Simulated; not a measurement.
```yaml
crystal:
  lattice:
    - [4.33651, 0.00000, 0.00000]
    - [-2.16826, 3.75553, 0.00000]
    - [0.00000, 0.00000, 7.04284]
  atoms:
    - { symbol: Ge, position: [0.00000, 0.00000, 0.00000] }
    - { symbol: I, position: [0.33333, 0.66667, 0.24365] }
    - { symbol: I, position: [0.66667, 0.33333, 0.75635] }
```

No spin polarisation.

Level of theory: PBE-D3(BJ), no spin-orbit coupling. Settings: 9×9×5 k-points, 0.05 eV Fermi–Dirac smearing.

Problem. Predict the pressure and space group.

Solution. 
- Pressure (mean of the normal stresses, compression positive): -1.17 GPa
- Space group: P-3m1 (No. 164)

The cells carry an imposed strain or load. No phonon test of stability was made. The cell was made from GeI₂ in the CdI2 type structure (space group P-3m1, No. 164; a model cell) by this change: isotropic strain +2.90 %.
